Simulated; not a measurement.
Abridged output:

```
Relaxation: its limit of steps is 50 (relax.max_steps)
Pseudopotential: Ge, paw, valence charge 14
Pseudopotential: O, paw, valence charge 6
Crystal: 6 atoms, lattice volume = 55.384 Å³
Basis set: ecut = 500 eV, 1429 PW (Γ), exchange–correlation on 144×128×96 points (64 copies of the dense FFT grid, shifted against one another)
Bands: 32, of which v1, the nominal top of the filled ones, is band 26 counted from 1 (25 counted from 0)
Symmetry: 8 space group operations
k-points: 150 of 704
Functional: x = r2scan, c = r2scan; τ floored in thin density (d = 2e-4 eV/Å³)
SCF iter   1: F=—  HF=-10881.301022 eV  |F-HF|=—  |Δ(HF+E_count)|=         —  Δρ=1.26e-1  dr2=4.63e0  dr2_τ=5.96e-1  ethr=3.10e-3  ⟨swp⟩=5.9  Hψ=20258  notcnv=0
SCF iter   2: F=—  HF=-10880.633774 eV  |F-HF|=—  |Δ(HF+E_count)|=   6.67e-1  Δρ=5.90e-2  dr2=7.65e-1  dr2_τ=6.08e-2  ethr=3.10e-3  ⟨swp⟩=2.1  Hψ=9034  notcnv=0  defer=268
SCF 1 converged in 9 iterations: F = -10880.639210 eV  dr2 = 1.05e-10
relax step   1: F+E_penalty+E_count = -10880.63921019 eV  Δ(F+E_penalty+E_count) = +0.000e0 eV  max|allowed force component| = 5.970e-2 eV/Å  Δτ_max = 0.0000 Å  (9 SCF iters, accepted)
Crystal: 6 atoms, lattice volume = 55.384 Å³
SCF iter   1: F=—  HF=-10880.639501 eV  |F-HF|=—  |Δ(HF+E_count)|=         —  Δρ=7.55e-4  dr2=8.74e-5  dr2_τ=2.00e-3  ethr=1.44e-7  ⟨swp⟩=2.0  Hψ=14962  notcnv=0  defer=265
SCF iter   2: F=—  HF=-10880.639651 eV  |F-HF|=—  |Δ(HF+E_count)|=   1.50e-4  Δρ=4.13e-4  dr2=3.42e-5  dr2_τ=2.77e-6  ethr=1.44e-7  ⟨swp⟩=2.0  Hψ=6935  notcnv=0  defer=265
SCF 2 converged in 7 iterations: F = -10880.639651 eV  dr2 = 3.96e-11
relax step   2: F+E_penalty+E_count = -10880.63965096 eV  Δ(F+E_penalty+E_count) = -4.408e-4 eV  max|allowed force component| = 3.616e-2 eV/Å  Δτ_max = 0.0037 Å  (7 SCF iters, accepted)
Crystal: 6 atoms, lattice volume = 55.384 Å³
SCF iter   1: F=—  HF=-10880.639064 eV  |F-HF|=—  |Δ(HF+E_count)|=         —  Δρ=1.88e-3  dr2=5.10e-4  dr2_τ=1.24e-2  ethr=1.05e-5  ⟨swp⟩=2.6  Hψ=10712  notcnv=0  defer=265
SCF iter   2: F=—  HF=-10880.639998 eV  |F-HF|=—  |Δ(HF+E_count)|=   9.34e-4  Δρ=1.02e-3  dr2=2.04e-4  dr2_τ=1.69e-5  ethr=9.81e-7  ⟨swp⟩=2.0  Hψ=8996  notcnv=0  defer=265
SCF 3 converged in 7 iterations: F = -10880.640012 eV  dr2 = 3.38e-10
relax step   3: F+E_penalty+E_count = -10880.64001181 eV  Δ(F+E_penalty+E_count) = -3.609e-4 eV  max|allowed force component| = 1.278e-3 eV/Å  Δτ_max = 0.0092 Å  (7 SCF iters, accepted)
Crystal: 6 atoms, lattice volume = 55.384 Å³
[...]
SCF converged after 2 iterations
Free energy (F): -10880.640012 eV
Internal energy: -10880.640012 eV  (E = F + TS)
E sigma→0 (E₀):  -10880.640012 eV
Fermi energy:    11.306269 eV
--- Forces (eV/Å), atoms counted from 1 ---
  atom   1  Ge     0.00000000    -0.00000000     0.00000000
  atom   2  Ge     0.00000000     0.00000000     0.00000000
  atom   3  O      0.00128123     0.00101427     0.00000000
  atom   4  O      0.00128123    -0.00101427     0.00000000
  atom   5  O     -0.00128123     0.00101427     0.00000000
  atom   6  O     -0.00128123    -0.00101427     0.00000000
--- Stress (GPa, compression-positive) ---
        1.765405       0.000000       0.000000
        0.000000       3.044699       0.000000
        0.000000       0.000000       1.663826
  P = ⅓ Tr σ = 2.1580 GPa (21.580 kbar)
--- Relaxed structure (3 steps of the walk, 3 accepted, 0 SCFs on fresh bases) ---
  atoms:
    - { symbol: Ge, position: [3.276248102178112e-20, -3.306335757548704e-20, 0.0] }
    - { symbol: Ge, position: [0.49999999999999994, 0.5, 0.49999999999999994] }
    - { symbol: O, position: [0.30768432513338745, 0.3036096709841812, 0.0] }
    - { symbol: O, position: [0.8076843251333874, 0.1963903290158188, 0.49999999999999994] }
    - { symbol: O, position: [0.19231567486661247, 0.8036096709841811, 0.49999999999999994] }
    - { symbol: O, position: [0.6923156748666125, 0.6963903290158188, 0.0] }
```

Q: What was computed, and what are the main results?

A: GeO2, 6 atoms in the cell, with r2SCAN (plane waves to 500 eV, PAW, no spin-orbit coupling), earlier PAW set. The last SCF converged to F = -10880.640012 eV, or -1813.4400 eV per atom, at a pressure of 2.16 GPa. The total energy compares only with runs of the same code, potentials and settings.

The cells carry an imposed strain or load. No phonon test of stability was made. The cell was made from GeO2 in the rutile structure (space group P4_2/mnm, No. 136) by this change: uniaxial strain ε_yy = −0.91 %.

Keys are those of the program.
